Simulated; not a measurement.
A structure of Co-slab on TaN(111), N-ended-slab (a run towards one local minimum of the spacing) (the planes next to the gap being N below and Co above; layers strained to one cell; started ferromagnetic) off equilibrium:

```xyz
56
Lattice="6.2472 0.0000 0.0000 -3.1236 5.4102 0.0000 0.0000 0.0000 33.3790" Properties=species:S:1:pos:R:3 pbc="T T T"
N      0.0000     1.8034     9.0000
N     -1.5618     4.5085     9.0000
N      3.1236     1.8034     9.0000
N      1.5618     4.5085     9.0000
Ta     1.5618     0.9017    10.2702
Ta     0.0000     3.6068    10.2702
Ta     4.6854     0.9017    10.2702
Ta     3.1236     3.6068    10.2702
N      0.0000     0.0000    11.5403
N     -1.5618     2.7051    11.5403
N      3.1236     0.0000    11.5403
N      1.5618     2.7051    11.5403
Ta     0.0000     1.8034    12.8105
Ta    -1.5618     4.5085    12.8105
Ta     3.1236     1.8034    12.8105
Ta     1.5618     4.5085    12.8105
N      1.5618     0.9017    14.0807
N      0.0000     3.6068    14.0807
N      4.6854     0.9017    14.0807
N      3.1236     3.6068    14.0807
Ta     0.0000     0.0000    15.3508
Ta    -1.5618     2.7051    15.3508
Ta     3.1236     0.0000    15.3508
Ta     1.5618     2.7051    15.3508
N      0.0000     1.8034    16.6210
N     -1.5618     4.5085    16.6210
N      3.1236     1.8034    16.6210
N      1.5618     4.5085    16.6210
Co     0.8925     2.5763    18.3940
Co     0.4462     4.8950    18.3940
Co     3.1236     1.8034    18.3940
Co     2.6774     4.1221    18.3940
Co     5.3547     1.0305    18.3940
Co    -1.3387     3.3492    18.3940
Co     1.3387     0.2576    18.3940
Co     1.7849     1.5458    20.3890
Co     1.3387     3.8645    20.3890
Co     4.0160     0.7729    20.3890
Co     3.5698     3.0916    20.3890
Co     6.2472     0.0000    20.3890
Co    -0.4462     2.3187    20.3890
Co    -0.8925     4.6373    20.3890
Co     0.8925     2.5763    22.3840
Co     0.4462     4.8950    22.3840
Co     3.1236     1.8034    22.3840
Co     2.6774     4.1221    22.3840
Co     5.3547     1.0305    22.3840
Co    -1.3387     3.3492    22.3840
Co     1.3387     0.2576    22.3840
Co     1.7849     1.5458    24.3790
Co     1.3387     3.8645    24.3790
Co     4.0160     0.7729    24.3790
Co     3.5698     3.0916    24.3790
Co     6.2472     0.0000    24.3790
Co    -0.4462     2.3187    24.3790
Co    -0.8925     4.6373    24.3790
```
Starting moments (μB, in the order of the record's atoms N N N N Ta Ta Ta Ta N N N N Ta Ta Ta Ta N N N N Ta Ta Ta Ta N N N N Co Co Co Co Co Co Co Co Co Co Co Co Co Co Co Co Co Co Co Co Co Co Co Co Co Co Co Co): 0.0 0.0 0.0 0.0 0.0 0.0 0.0 0.0 0.0 0.0 0.0 0.0 0.0 0.0 0.0 0.0 0.0 0.0 0.0 0.0 0.0 0.0 0.0 0.0 0.0 0.0 0.0 0.0 1.7 1.7 1.7 1.7 1.7 1.7 1.7 1.7 1.7 1.7 1.7 1.7 1.7 1.7 1.7 1.7 1.7 1.7 1.7 1.7 1.7 1.7 1.7 1.7 1.7 1.7 1.7 1.7.

Calculation: PBE+D3(BJ) (plane waves to 420 eV, PAW). Scalar-relativistic, without spin–orbit coupling. Its k-point mesh 6×6×1, Fermi–Dirac width 0.05 eV. A dipole correction is on.

Q: What forces act on the atoms (eV/Å, in the order given)?

A: 
```csv
atom,Fx,Fy,Fz
N1,0.000,-0.001,4.831
N2,-0.001,0.000,4.831
N3,0.000,0.000,4.810
N4,0.001,0.001,4.831
Ta5,0.010,0.004,-5.372
Ta6,0.000,0.000,-5.328
Ta7,-0.008,0.007,-5.372
Ta8,-0.002,-0.010,-5.372
N9,0.000,0.000,0.197
N10,-0.025,-0.012,0.180
N11,0.002,0.027,0.180
N12,0.023,-0.015,0.180
Ta13,0.020,0.054,0.496
Ta14,0.037,-0.045,0.496
Ta15,0.000,0.000,0.541
Ta16,-0.057,-0.010,0.496
N17,0.038,-0.071,0.267
N18,0.000,0.000,0.292
N19,0.042,0.069,0.267
N20,-0.080,0.002,0.267
Ta21,0.000,0.000,1.939
Ta22,-0.156,0.000,1.884
Ta23,0.078,0.135,1.884
Ta24,0.078,-0.135,1.884
N25,0.101,0.143,-1.172
N26,0.074,-0.159,-1.172
N27,0.000,0.000,-3.554
N28,-0.174,0.015,-1.172
Co29,-0.247,-0.428,-0.683
Co30,0.494,0.000,-0.683
Co31,0.000,0.000,0.555
Co32,-0.500,0.173,-0.473
Co33,0.400,0.347,-0.473
Co34,-0.247,0.428,-0.683
Co35,0.101,-0.520,-0.473
Co36,0.036,0.031,-0.422
Co37,0.034,-0.004,-0.540
Co38,-0.045,0.016,-0.422
Co39,0.009,-0.047,-0.422
Co40,0.000,0.000,-0.589
Co41,-0.020,-0.028,-0.540
Co42,-0.014,0.031,-0.540
Co43,0.006,0.009,0.384
Co44,-0.011,0.001,0.384
Co45,0.000,0.000,0.404
Co46,0.010,-0.006,0.347
Co47,-0.010,-0.006,0.347
Co48,0.005,-0.010,0.384
Co49,0.000,0.012,0.347
Co50,0.004,0.007,0.217
Co51,0.002,0.003,0.227
Co52,-0.008,0.000,0.217
Co53,0.004,-0.007,0.217
Co54,0.000,0.000,0.228
Co55,0.001,-0.003,0.227
Co56,-0.003,0.001,0.227
```
